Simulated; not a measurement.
## KBr, response to strain

The reference is KBr in the rock salt structure (space group Fm-3m, No. 225; a = 6.705 Å). Axes: x, y, z lie along the cube axes.

Strains are applied to the cell and any free atomic positions relax; under biaxial strain the out-of-plane vector relaxes too.

The values are results of PBE (plane waves to 420 eV, PAW, no spin-orbit coupling), not measurements.

```json
[
 {"biaxial strain, plane normal [111], relaxed out of plane (%)": "-2.5", "out-of-plane strain (%)": "2.40"},
 {"biaxial strain, plane normal [111], relaxed out of plane (%)": "-2.08", "out-of-plane strain (%)": "2.00"},
 {"biaxial strain, plane normal [111], relaxed out of plane (%)": "-1.67", "out-of-plane strain (%)": "1.61"},
 {"biaxial strain, plane normal [111], relaxed out of plane (%)": "-1.25", "out-of-plane strain (%)": "?"},
 {"biaxial strain, plane normal [111], relaxed out of plane (%)": "-0.83", "out-of-plane strain (%)": "0.81"},
 {"biaxial strain, plane normal [111], relaxed out of plane (%)": "-0.42", "out-of-plane strain (%)": "0.41"},
 {"biaxial strain, plane normal [111], relaxed out of plane (%)": "0", "out-of-plane strain (%)": "0.00"}
]
```

Question: Fit ε⊥ = −νε + γε² (strains in %) to the rows shown and predict the withheld row.

Answer: Least squares on the printed values gives ν = 0.98 (the biaxial Poisson response) and γ = -0.008 (largest residual 0.00 %); this predicts 1.21 %, and the run gives 1.21 %, in agreement.

Stability against distortions was not tested.

The program is a first-principles code.
